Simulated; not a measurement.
Base system: a 16-atom supercell of SiC in the wurtzite structure (space group P6_3mc, No. 186; a = 3.0920 Å, c = 5.0743 Å) at its relaxed geometry.

Method: PBE/PAW, without spin-orbit coupling.

Before the change:

* **Pressure**: 0.0 GPa

Now apply this change: one Si atom is replaced by S, atoms relaxed at fixed cell, starting from a slightly rattled geometry.

Question: How does this affect the shift of the substituted atom off its lattice site?

Answer: The shift of the substituted atom off its lattice site comes out as 0.17 Å.

Question: Estimate the effect on the largest displacement of a host atom from its site in the perfect cell.

Answer: The largest displacement of a host atom from its site in the perfect cell comes out as 0.63 Å.

Question: What does the calculation give for the pressure after the change?

Answer: The pressure goes from zero to 4.5 GPa.

Other magnetic orders, which the real material may have, were not ruled out. In so small a cell the defect repeats every few ångströms: this is an ordered compound, not a dilute defect. Seeded moments were not kept for S on a Si site. The defect cell is spin-polarised and ends with 0.0 μB.
